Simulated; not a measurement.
Substrate model: beta-cristobalite SiO2(111) with single silanols, 2x2 cell, lowest Si atoms H-capped and held; cell 10.3 x 10.3 Å at 60°; in-plane lattice constant set by hand; about 7 Å thick over the host's atoms, 24 atoms held. Computed with PBE-D3(BJ) (plane waves to 420 eV, PAW). k mesh 1 x 1 x 1. The slab states were run without spin polarisation. No Hubbard U. A thicker slab, a larger cell or a denser mesh can move such energies by a tenth of an eV or more. Energies are static: no zero-point or thermal part. Each state was relaxed from one prepared geometry.

One H2O a cell is brought to the surface left by an earlier step (TiF4 exchanges a ligand with a surface O-H group and HF forms), after HF has left. Relaxed result near the molecule:

```
atom     x (Å)   y (Å)   z (Å)
------  ------  ------  ------
Si(4)   12.607   4.549   7.591
O(28)   11.063   5.033   7.458
O(48)    9.905  -0.233   9.190
H(49)    9.481   0.487   9.699
O(50)    7.642   4.186   9.195
O(52)   12.843   4.325   9.226
H(53)   13.734   4.522   9.554
O(54)   10.022   8.598   9.259
H(55)    9.942   7.676   9.560
Ti(a0)   8.899   4.041  10.488
F(a1)    8.985   2.191  10.371
F(a2)    8.097   4.311  12.031
F(a4)    9.694   5.646  10.107
O(b0)   10.949   3.602  10.903
H(b1)   11.674   3.993  10.329
H(b2)   11.087   2.639  10.909
```

### Question
What is the adsorption energy against the free H2O and the slab before, and how much of it is dispersion?

### Answer
-0.79 eV (negative: bound); the D3 term gives -0.14 eV of it. Bonds to the surface: Ti(a0)-O(b0) 2.14 Å.

Here TiF4 is the monomer. The cristobalite slab is an idealised model of a hydroxylated silica surface, not a relaxed bulk phase.
